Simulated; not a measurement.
Si on the (111) surface of germanium (H on every top atom; a constructed slab, bottom: 1 H on 1 bottom sites), one in a cell of 57 Å², energies for each. Energies are against bulk silicon (per atom), not a free atom, without zero-point or thermal terms; each row is named by its start. No converged result for: hollow H-H-H over Ge at depth 2.3 Å.

Computed with PBE (plane waves to 420 eV, PAW).

Slab: 41 atoms, 13.8 Å thick at the start with caps and adatoms under the adsorbate (thin: gaps and levels are the slab's own); k 3x3x1, smearing 0.01 eV, dipole-corrected; 20 atoms held, the rest relaxed; each run with such symmetry as its start has; spin-polarised, no spin-orbit, no U, no dispersion correction.

A negative adsorption energy means that the adsorbate is more stable on the surface than in its reference. Heights count from the host atoms within 0.3 Å of the top one. Moments of ungapped slabs depend on the mesh.

| starting site | E_ads (eV) | height (Å) | nearest host atom (Å) | bonded to | change of the vacuum step (eV) | lateral drift (Å) | moment (μB) |
|---|---|---|---|---|---|---|---|
| top H | 3.80 | ? | H 1.69 | H | 0.36 | 0.0 | 1.8 |
| hollow H-H-H over Ge at depth 5.6 Å | 3.70 | -0.09 | H 2.32 | 3 Ge | -0.16 | 0.0 | 0.0 |
| bridge H-H (span 4.1 Å) | ? | ? | H 2.10 | Ge | ? | 0.1 | 0.6 |

Problem. What belongs in the gaps?

Solution. 
- top H, height (Å): 1.63
- bridge H-H (span 4.1 Å), E_ads (eV): 3.21
- bridge H-H (span 4.1 Å), height (Å): 0.01
- bridge H-H (span 4.1 Å), change of the vacuum step (eV): -0.07
